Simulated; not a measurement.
Starting geometry of a relaxation of a model of amorphous Si24Ge24, as a machine-learned potential (CHGNet) and a short ab initio anneal left it, thermal displacements included (the thermostat lags, so the frame can be far hotter than the set 300 K). It is a model cell: composition and starting density were chosen by hand, and all elements were melted together.

```
CELL_PARAMETERS angstrom
     10.21287     0.00000     0.00000
      0.00000    10.21287     0.00000
      0.00000     0.00000    10.21287
ATOMIC_POSITIONS crystal
  Si 0.77171 0.09539 0.98679
  Si 0.09166 0.51141 0.52580
  Si 0.39362 0.96246 0.34057
  Si 0.89993 0.29457 0.01576
  Si 0.43675 0.20301 0.90977
  Si 0.57558 0.43687 0.23043
  Si 0.59093 0.74209 0.81870
  Si 0.20086 0.15423 0.85236
  Si 0.43804 0.52764 0.06497
  Si 0.95401 0.54593 0.32479
  Si 0.56628 0.13311 0.10673
  Si 0.14379 0.71856 0.87962
  Si 0.43948 0.84423 0.67627
  Si 0.78004 0.84013 0.76335
  Si 0.67789 0.36397 0.59459
  Si 0.04620 0.31744 0.83727
  Si 0.60844 0.05048 0.34258
  Si 0.24424 0.66450 0.66484
  Si 0.11389 0.75613 0.48087
  Si 0.82484 0.55500 0.52156
  Si 0.42661 0.43330 0.85225
  Si 0.70355 0.25936 0.32455
  Si 0.75858 0.06680 0.75274
  Si 0.20409 0.49418 0.81556
  Ge 0.27269 0.38011 0.38107
  Ge 0.96402 0.95720 0.04312
  Ge 0.87369 0.78512 0.54205
  Ge 0.75085 0.47048 0.00750
  Ge 0.89980 0.25855 0.65331
  Ge 0.41193 0.92365 0.10672
  Ge 0.44136 0.76506 0.46799
  Ge 0.48979 0.23498 0.50358
  Ge 0.15580 0.81795 0.26064
  Ge 0.05180 0.18762 0.45931
  Ge 0.19559 0.90243 0.65840
  Ge 0.87936 0.72456 0.17524
  Ge 0.55575 0.72964 0.08203
  Ge 0.90220 0.70198 0.93415
  Ge 0.19184 0.55175 0.10383
  Ge 0.65219 0.51087 0.79631
  Ge 0.28990 0.62736 0.33823
  Ge 0.34988 0.26337 0.15074
  Ge 0.94743 0.28842 0.25769
  Ge 0.80616 0.02341 0.46067
  Ge 0.50988 0.09824 0.71675
  Ge 0.67537 0.64392 0.30114
  Ge 0.19362 0.94077 0.95022
  Ge 0.19881 0.06852 0.27998
```

These are PBE, scalar-relativistic without spin-orbit coupling (plane waves to 420 eV, PAW) values and carry that method's errors. Sampling: one k-point at (1/4, 1/4, 1/4); Fermi-Dirac width 0.05 eV; no spin polarisation. The cell may change its volume and shape.

Bonds are counted up to Si-Si 2.74 Å, Si-Ge 2.80 Å, Ge-Ge 2.85 Å.

Problem. What does the relaxation do?

Solution. The energy falls by 182 meV/atom in 31 steps, and the largest force component goes from 1.59 to 0.026 eV/Å. The calculation finished and met its thresholds. The volume changes by -2.7 %, to 1036.4 Å³ (the energy change holds a step of up to some meV/atom where a fresh plane-wave basis is taken at the new cell). Stress components of up to 0.0 GPa stay. Mean coordination at one set of cut-offs (metal atoms count anions alone where O, N, F or Cl are present): Si 4.17 to 4.29, Ge 3.33 to 3.88. A later run seeded with moments lost them.

Problem. Which 6 atoms move most, and how (Å, apart from the cell's own change and a common shift)?

Solution. 
```csv
atom,dx,dy,dz
Ge37,-1.12,-0.28,-1.00
Si18,0.77,0.36,1.18
Si11,-0.52,-0.17,-1.07
Ge26,-0.48,0.71,0.78
Si10,0.64,-0.94,-0.09
Ge32,0.44,0.94,0.24
```
